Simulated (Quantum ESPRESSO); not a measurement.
Quantum ESPRESSO run on CdPd₃ (I4/mmm, 4 atoms in the cell): self-consistent single point

Computed with PBEsol, GBRV 1.5 ultrasoft (PBESOL) pseudopotentials (plane waves; Quantum ESPRESSO 7.5).

Input as run:

```fortran
&control
 calculation = 'scf',
 prefix = 'scf',
 outdir = './tmp',
 pseudo_dir = './',
 tprnfor = .true.,
 tstress = .true.,
/
&system
 ibrav = 7,
 A = 3.91038000,
 C = 7.76311200,
 nat = 4,
 ntyp = 2,
 ecutwfc = 40,
 ecutrho = 320,
 occupations = 'smearing',
 smearing = 'fd',
 degauss = 0.0073499,
/
&electrons
 conv_thr = 1.0d-10,
/
ATOMIC_SPECIES
Cd   112.4140  cd_pbesol_v1.uspp.F.UPF
Pd   106.4200  pd_pbesol_v1.4.uspp.F.UPF
ATOMIC_POSITIONS crystal
Cd    0.00000000    0.00000000    0.00000000
Pd   -0.50000000    0.25000000    0.75000000
Pd   -0.50000000    0.75000000    0.25000000
Pd    0.00000000    0.50000000    0.50000000
K_POINTS automatic
8 8 8  0 0 0
```

Log, with long lists cut:

```
     G-vector sticks info
     --------------------
     sticks:   dense  smooth     PW     G-vecs:    dense   smooth      PW
     Sum        1543     767    267                38729    13657    2817

     bravais-lattice index     =            7
     lattice parameter (alat)  =       7.3895  a.u.
     unit-cell volume          =     400.5349 (a.u.)^3
     number of atoms/cell      =            4
     number of atomic types    =            2
     number of electrons       =        60.00
     number of Kohn-Sham states=           36
     kinetic-energy cutoff     =      40.0000  Ry
     charge density cutoff     =     320.0000  Ry
     scf convergence threshold =      1.0E-10
     mixing beta               =       0.7000
     number of iterations used =            8  plain     mixing
     Exchange-correlation= SLA  PW   PSX  PSC
                           (   1   4  10   8   0   0   0)

     crystal axes: (cart. coord. in units of alat)
               a(1) = (   0.500000  -0.500000   0.992629 )
               a(2) = (   0.500000   0.500000   0.992629 )
               a(3) = (  -0.500000  -0.500000   0.992629 )

     reciprocal axes: (cart. coord. in units 2 pi/alat)
               b(1) = (  1.000000 -1.000000  0.000000 )
               b(2) = (  0.000000  1.000000  0.503713 )
               b(3) = ( -1.000000  0.000000  0.503713 )

     ./cd_pbesol_v1.uspp.F.UPF
     Pseudo is Ultrasoft + core correction, Zval = 12.0
     Using radial grid of  889 points,  6 beta functions with:
     Q(r) pseudized with  6 coefficients,  rinner =    1.000   1.000   1.000
                                                       1.000   1.000

     ./pd_pbesol_v1.4.uspp.F.UPF
     Pseudo is Ultrasoft + core correction, Zval = 16.0
     Using radial grid of  887 points,  6 beta functions with:
     Q(r) pseudized with  8 coefficients,  rinner =    1.130   1.130   1.130
                                                       1.130   1.130

     atomic species   valence    mass     pseudopotential
     Cd               12.00   112.41400     Cd( 1.00)
     Pd               16.00   106.42000     Pd( 1.00)

     16 Sym. Ops., with inversion, found

   Cartesian axes

     site n.     atom                  positions (alat units)
         1        Cd     tau(   1) = (   0.0000000   0.0000000   0.0000000  )
         2        Pd     tau(   2) = (  -0.5000000   0.0000000   0.4963144  )
         3        Pd     tau(   3) = (   0.0000000   0.5000000   0.4963144  )
         4        Pd     tau(   4) = (   0.0000000   0.0000000   0.9926288  )

     number of k points=    59  Fermi-Dirac smearing, width (Ry)=  0.0073
                       cart. coord. in units 2pi/alat
        k(    1) = (   0.0000000   0.0000000   0.0000000), wk =   0.0039062
        k(    2) = (  -0.1250000   0.0000000   0.0629641), wk =   0.0312500
        k(    3) = (  -0.2500000   0.0000000   0.1259282), wk =   0.0312500
   [... 56 lines left out ...]

     Dense  grid:    38729 G-vectors     FFT dimensions: (  54,  54,  54)

     Smooth grid:    13657 G-vectors     FFT dimensions: (  40,  40,  40)

     Initial potential from superposition of free atoms

     starting charge      57.9999, renormalised to      60.0000

     negative rho (up, down):  2.478E-01 0.000E+00

     Self-consistent Calculation

     iteration #  1     ecut=    40.00 Ry     beta= 0.70
     Davidson diagonalization with overlap
     ethr =  1.00E-02,  avg # of iterations =  2.1

     negative rho (up, down):  2.444E-01 0.000E+00

     total energy              =    -707.83222661 Ry
     estimated scf accuracy    <       5.14442807 Ry

     iteration #  2     ecut=    40.00 Ry     beta= 0.70
     Davidson diagonalization with overlap
     ethr =  8.57E-03,  avg # of iterations =  2.0

     negative rho (up, down):  2.479E-01 0.000E+00

     total energy              =    -708.74936701 Ry
     estimated scf accuracy    <       9.02634884 Ry

     iteration #  3     ecut=    40.00 Ry     beta= 0.70
     Davidson diagonalization with overlap
     ethr =  8.57E-03,  avg # of iterations =  2.0

     negative rho (up, down):  2.491E-01 0.000E+00

     total energy              =    -710.45553779 Ry
     estimated scf accuracy    <       0.16223771 Ry

   [... 7 blocks of this kind left out ...]

     iteration # 11     ecut=    40.00 Ry     beta= 0.70
     Davidson diagonalization with overlap
     ethr =  6.75E-12,  avg # of iterations =  3.9

     negative rho (up, down):  2.498E-01 0.000E+00

     total energy              =    -710.48016598 Ry
     estimated scf accuracy    <          1.1E-10 Ry

     iteration # 12     ecut=    40.00 Ry     beta= 0.70
     Davidson diagonalization with overlap
     ethr =  1.82E-13,  avg # of iterations =  4.0

     negative rho (up, down):  2.498E-01 0.000E+00

     End of self-consistent calculation

          k = 0.0000 0.0000 0.0000 (  1695 PWs)   bands (ev):

   -31.6439 -31.6060 -31.6060 -31.5987 -31.5987 -31.4794 -31.3994 -31.3994
   -31.3669   9.6507   9.6985   9.7199   9.9269   9.9269   9.9578  13.6608
    13.9701  14.1379  14.5241  14.5241  15.0908  15.0908  15.5657  16.7616
    16.8128  16.9435  17.6570  17.6893  17.6893  18.4847  20.4878  25.5192
    25.5192  26.1058  26.1109  26.1109

          k =-0.1250 0.0000 0.0630 (  1711 PWs)   bands (ev):

   -31.6457 -31.6147 -31.6145 -31.5836 -31.5809 -31.4742 -31.4095 -31.4059
   -31.3709   9.6991   9.7370   9.7583   9.9076   9.9189  10.1769  13.6070
    14.1393  14.1627  14.4477  14.5208  15.1559  15.1904  15.4890  16.7123
    16.8488  16.9518  17.1269  17.5419  17.6002  18.3087  20.9332  23.5130
    24.9167  25.2543  26.8811  27.0016

   [... 57 blocks of this kind left out ...]

     the Fermi energy is    18.2151 ev

!    total energy              =    -710.48016598 Ry
     estimated scf accuracy    <          1.5E-11 Ry
     smearing contrib. (-TS)   =      -0.00757638 Ry
     internal energy E=F+TS    =    -710.47258959 Ry

     The total energy is F=E-TS. E is the sum of the following terms:
     one-electron contribution =    -140.38517609 Ry
     hartree contribution      =     126.23245529 Ry
     xc contribution           =    -132.79609012 Ry
     ewald contribution        =    -563.52377866 Ry

     convergence has been achieved in  12 iterations

     negative rho (up, down):  2.498E-01 0.000E+00

     Forces acting on atoms (cartesian axes, Ry/au):

     atom    1 type  1   force =     0.00000000    0.00000000   -0.00000000
   [... zero for the other atoms too ...]

     Total force =     0.000000     Total SCF correction =     0.000000

     negative rho (up, down):  2.498E-01 0.000E+00
          total   stress  (Ry/bohr**3)                   (kbar)     P=       85.55
   0.00057472  -0.00000000   0.00000000           84.54       -0.00        0.00
   0.00000000   0.00057472  -0.00000000            0.00       84.54       -0.00
  -0.00000000   0.00000000   0.00059521           -0.00        0.00       87.56

   JOB DONE.
```

The run converged in 12 iterations.

The starting cell comes from a database of computed structures (which also holds hypothetical and non-ambient phases and stackings), without a prior relaxation at this level. Its lattice was rescaled by a random factor within 2.5 % of one. Spin polarisation is off. With a pressure of about 9 GPa the cell is away from its equilibrium volume at this level.

Cost on one core of a shared machine: roughly 4 min.
